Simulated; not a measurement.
Unnamed-code run on Y (P-3m1, 2 atoms in the cell): self-consistent single point.

Computed with PBE, harder PAW files (source: dft) (plane waves; the unnamed code).

```xyz
2
Lattice="1.8195 -3.1515 0.0000 1.8195 3.1515 0.0000 0.0000 0.0000 5.7128" Properties=species:S:1:pos:R:3 pbc="T T T"
Y      1.8195     1.0505     1.4782
Y      1.8195    -1.0505     4.2846
```

Reference input (self-consistent single point, DFT, PBE, plane waves, default PAW files): basis.ecutwfc = 420 eV; kpoints.mp_grid.grid = 10 10 6; hamiltonian.xc = pbe; hamiltonian.pseudopotentials = {kind: paw} (the program's default PAW files); scf.occupations.method = gaussian; scf.occupations.width = 0.1 eV. This run's input differs from it in these lines:

Unnamed-code input:
```diff
@@ -9,3 +9,3 @@
 basis:
-  ecutwfc: 420.0 eV
+  ecutwfc: 295.0 eV
 kpoints:
@@ -14,3 +14,3 @@
   xc: pbe
-  pseudopotentials: { kind: paw }
+  pseudopotentials: { kind: paw, source: dft }
 scf:
```

The program printed (abridged):

```
SCF iter   1: F=—  HF=-7698.435318 eV  |F-HF|=—  |Δ(HF+E_count)|=         —  Δρ=1.39e-2  dr2=2.08e-1  ethr=3.10e-3  ⟨swp⟩=5.1  Hψ=4957  notcnv=0
all-band conjugate gradients solve this SCF's bands
preconditioner: auto → Kerker (q_TF=auto, 2.275 Å⁻¹)
SCF iter   2: F=—  HF=-7698.403362 eV  |F-HF|=—  |Δ(HF+E_count)|=   3.20e-2  Δρ=8.93e-3  dr2=8.74e-2  ethr=9.47e-4  ⟨swp⟩=2.0  Hψ=1821  notcnv=0  defer=7
SCF iter   3: F=—  HF=-7698.385688 eV  |F-HF|=—  |Δ(HF+E_count)|=   1.77e-2  Δρ=1.77e-3  dr2=1.43e-3  ethr=3.97e-4  ⟨swp⟩=2.3  Hψ=1900  notcnv=0  defer=7
SCF iter   4: F=—  HF=-7698.385596 eV  |F-HF|=—  |Δ(HF+E_count)|=   9.23e-5  Δρ=3.47e-4  dr2=6.86e-5  ethr=6.50e-6  ⟨swp⟩=2.4  Hψ=1840  notcnv=0  defer=7
SCF iter   5: F=—  HF=-7698.385570 eV  |F-HF|=—  |Δ(HF+E_count)|=   2.61e-5  Δρ=5.02e-5  dr2=1.15e-6  ethr=3.12e-7  ⟨swp⟩=2.7  Hψ=1909  notcnv=0  defer=7
SCF iter   6: F=-7698.385570 eV  HF=-7698.385570 eV  |F-HF|=7.43e-9  |Δ(HF+E_count)|=   5.84e-7  Δρ=7.48e-6  dr2=3.07e-8  ethr=4.55e-10  ⟨swp⟩=5.6  Hψ=5005  notcnv=0
SCF 1 converged in 6 iterations: F = -7698.385570 eV  dr2 = 3.07e-8
Free energy (F): -7698.385570 eV
Internal energy: -7698.369026 eV  (E = F + TS)
E sigma→0 (E₀):  -7698.377298 eV
Entropy (-TS):   -0.016544 eV (-8.272 meV/atom)
Fermi energy:    9.506849 eV
--- Forces (eV/Å), atoms counted from 1 ---
  atom   1  Y     -0.00000000     0.00000000    -0.18075816
  atom   2  Y      0.00000000    -0.00000000     0.18075816
--- Stress (GPa, compression-positive) ---
        0.346390      -0.000000      -0.000000
        0.000000       0.346390       0.000000
       -0.000000       0.000000      -0.471262
  P = ⅓ Tr σ = 0.0738 GPa (0.738 kbar)
  The stress holds the Pulay correction. Without it, at fixed plane waves, as pw.x and ABINIT print it: P = -1.6691 GPa
```

The run converged in 6 iterations. Against the reference run the pressure hardly changes (0.11 to 0.07 GPa) and the largest force stays at 0.181 eV/Å.

The starting cell has typed, rounded lattice constants, without a prior relaxation at this level. Its lattice was rescaled by up to half a per cent. One atom was moved a little off its site on purpose. The unnamed code's pressure includes its estimate of the finite-basis (Pulay) stress. Without the estimate this run gives -1.67 GPa. The cutoff lies below the one recommended for these files.
